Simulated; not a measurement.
Start from BeSe in the zinc blende structure (space group F-43m, No. 216; a = 5.1778 Å). Axes: x, y, z lie along the cube axes.

All numbers come from an electronic-structure code, PBE, PAW, cutoff 420 eV, no spin-orbit coupling.

A first run, uniaxial strain ε_zz = −0.55 %, gives secant values C11 ≈ 130 GPa and C12 ≈ 50 GPa from its stress. A second run applies isotropic strain −1.56 %.

Q: What does linear elasticity predict for the bulk modulus −ΔP/(ΔV/V₀) in the second run, and what does the run give?

A: Linear elasticity: (C11 + 2 C12)/3 = 77 GPa. The run gives 84 GPa; any difference comes from nonlinear terms at these strains and numerical noise.

Whether these cells are dynamically stable was not tested.
